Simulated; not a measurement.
Starting structure for a constructed model of the (100) surface of fcc Pd, a layer of Au in place of the second plane (bottom of the slab: a bare face, its two planes held).

```xyz
6
Lattice="2.7886 0.0000 0.0000 0.0000 2.7886 0.0000 0.0000 0.0000 26.0000" Properties=species:S:1:pos:R:3 pbc="T T T"
Pd     1.3943     1.3943     8.0884
Pd     0.0000     0.0000    10.0602
Pd     1.3943     1.3943    12.0321
Pd     0.0000     0.0000    14.0039
Au     1.3943     1.3943    15.9578
Pd     0.0000     0.0000    17.9116
```

Method: PBE (plane waves to 420 eV, PAW).

Model: 6-atom slab, 9.8 Å thick at the start (thin: gaps and levels are the slab's own), 13x13x1 mesh, Fermi-Dirac 0.1 eV, dipole correction, 2 atoms held, the rest relaxed; symmetry of the start imposed; no spin, no spin-orbit, no U. Held atoms (counted from 1): 1, 2.

Which atoms move most when this structure relaxes, how far, and what energy is gained?

the energy falls by 0.087 eV. It is one candidate, not shown to be the stable structure of the face. Moves over a fifth of the largest (Å, atoms counted from 1):

```csv
atom,Δx,Δy,Δz
Pd6,0.00,0.00,0.25
Au5,0.00,0.00,0.14
```

Path of the relaxation:

```tsv
step	E − E_final (eV)	largest force component (eV/Å)
1	0.087	0.732
2	0.011	0.269
3	0.000	0.012
4	0.000	0.011
```
